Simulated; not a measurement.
Base system: GaCuSe2 in the chalcopyrite structure (space group I-42d, No. 122; a = 5.6720 Å, c = 11.2632 Å). Axes: x, y, z lie along a, b, c of the conventional cell.

(Cell as relaxed with PBE.)

Levels (PAW, earlier PAW set): PBE (420 eV, without spin-orbit coupling); r2SCAN (500 eV, without spin-orbit coupling).

Each level relaxes its own structure.

| base | PBE | r2SCAN |
|---|---|---|
| volume per atom | 22.65 Å³ | 21.81 Å³ |
| lattice parameter a | 5.672 Å | 5.608 Å |
| band gap | zero | 0.57 eV |

Perturbation: biaxial strain −0.62 %, plane normal [001], relaxed out of plane (Cartesian); in-plane vectors clamped, the third vector and the atoms free.

| quantity | PBE | r2SCAN |
|---|---|---|
| energy relative to the base (free energy F) | +0.4 meV/atom | … |
| band gap | zero | … |
| volume per atom | 22.52 Å³ | … |

Problem. Predict the r2SCAN column.

Solution. 
- energy relative to the base (free energy F), r2SCAN: +0.4 meV/atom
- band gap, r2SCAN: 0.60 eV
- volume per atom, r2SCAN: 21.70 Å³

They disagree on the band gap; PBE's volume per atom lies 0.828 Å³ above r2SCAN's (3.8 %); the two agree on the energy relative to the base. Neither level is exact; r2SCAN is the comparison here, not a measurement.

No phonon test of stability was made. All final runs are without spin polarisation. Gaps under 0.05 eV, about the width of the smearing, are given as zero. The zero or small gap of GaCuSe2 can change with the level of theory.
